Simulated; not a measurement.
# AgI, point defects

The reference is a 16-atom supercell of AgI in the zinc blende structure (space group F-43m, No. 216) at its relaxed geometry.

```yaml
crystal:
  lattice:
    - [0.00000, 6.57634, 6.57634]
    - [6.57634, 0.00000, 6.57634]
    - [6.57634, 6.57634, 0.00000]
  atoms:
    - { symbol: I, position: [0.37500, 0.37500, 0.37500] }
    - { symbol: I, position: [0.37500, 0.37500, 0.87500] }
    - { symbol: I, position: [0.37500, 0.87500, 0.37500] }
    - { symbol: I, position: [0.37500, 0.87500, 0.87500] }
    - { symbol: I, position: [0.87500, 0.37500, 0.37500] }
    - { symbol: I, position: [0.87500, 0.37500, 0.87500] }
    - { symbol: I, position: [0.87500, 0.87500, 0.37500] }
    - { symbol: I, position: [0.87500, 0.87500, 0.87500] }
    - { symbol: Ag, position: [0.00000, 0.00000, 0.00000] }
    - { symbol: Ag, position: [0.00000, 0.00000, 0.50000] }
    - { symbol: Ag, position: [0.00000, 0.50000, 0.00000] }
    - { symbol: Ag, position: [0.00000, 0.50000, 0.50000] }
    - { symbol: Ag, position: [0.50000, 0.00000, 0.00000] }
    - { symbol: Ag, position: [0.50000, 0.00000, 0.50000] }
    - { symbol: Ag, position: [0.50000, 0.50000, 0.00000] }
    - { symbol: Ag, position: [0.50000, 0.50000, 0.50000] }
```

One neutral defect a cell, atoms relaxed at fixed cell.

All numbers come from r2SCAN (plane waves to 500 eV, PAW, without spin-orbit coupling).

```json
[
 {"variant": "perfect supercell", "largest displacement of a host atom from its site in the perfect cell": "–", "pressure": "0.0 GPa"},
 {"variant": "Sb on a I site, symmetric start", "largest displacement of a host atom from its site in the perfect cell": "0.17 Å", "pressure": "-0.6 GPa"},
 {"variant": "Ag vacancy, symmetric start", "largest displacement of a host atom from its site in the perfect cell": "0.12 Å", "pressure": "-1.0 GPa"},
 {"variant": "H interstitial (started 2.85 Å from the nearest host atom)", "largest displacement of a host atom from its site in the perfect cell": "(withheld)", "pressure": "0.1 GPa"},
 {"variant": "Rh on a Ag site", "largest displacement of a host atom from its site in the perfect cell": "(withheld)", "pressure": "-0.6 GPa"},
 {"variant": "I vacancy, symmetric start", "largest displacement of a host atom from its site in the perfect cell": "0.15 Å", "pressure": "-0.9 GPa"}
]
```

Problem. Some entries are withheld; estimate them.

Solution. 
- H interstitial (started 2.85 Å from the nearest host atom), largest displacement of a host atom from its site in the perfect cell: 0.03 Å
- Rh on a Ag site, largest displacement of a host atom from its site in the perfect cell: 0.30 Å

Other magnetic orders, which the real material may have, were not ruled out. In so small a cell the defect repeats every few ångströms: this is an ordered compound, not a dilute defect. A case with no gap was solved on a k-mesh chosen for an insulator, which is coarse for it. Defects with a symmetric start kept the site's symmetry and may sit on a saddle; the others started slightly shaken. Seeded moments were not kept for I vacancy.

The program is a first-principles code.
